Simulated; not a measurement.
Start from WSe₂ in the 2H-MoS2 type structure (space group P6_3/mmc, No. 194; layered, stacked along the Cartesian z axis).

WSe$_{2}$ is taken in the hexagonal space group P6₃/mmc (No. 194), Pearson symbol hP6. Cell: a = 3.2305 Å, b = 3.2305 Å, c = 12.4113 Å, α = 90.00°, β = 90.00°, γ = 120.00°. W on 2c is surrounded by 6 Se at 2.511 Å (trigonal prismatic). Se on 4f has 3 W at 2.511 Å (trigonal pyramidal). (Neighbours: up to the widest gap in distance over summed covalent radii, below 1.35, at either atom; cation-cation and far metal-metal contacts left out.)

Levels (PAW): PBEsol-D3(BJ) (420 eV, scalar-relativistic without spin-orbit coupling); HSE06 (420 eV, no spin-orbit coupling).

Its gap is 0.67 eV with PBEsol-D3(BJ) and 1.14 eV with HSE06.

It is then changed as follows: the layers are restacked (one layer a cell, next layer not shifted, start P-6m2; a/√3 is a third of the long diagonal of a hexagonal layer's cell, and shifts in brackets are in units of the in-plane vectors) and relaxed.

With PBEsol-D3(BJ) the gap becomes 1.13 eV.

Q: If the HSE06 correction stayed the same, what would the HSE06 gap be, and what does the HSE06 run give?

A: A rigid correction of +0.47 eV gives 1.60 eV. The HSE06 run gives 1.67 eV, so the correction itself changes by +0.07 eV.

Single points use the geometry relaxed with PBEsol-D3(BJ). The hybrid gap comes from the SCF mesh plus the semilocal run's edge points and a few special points and is an upper bound. Spin-orbit coupling, missing from the scalar runs, can matter with W. Stability against distortions was not tested.
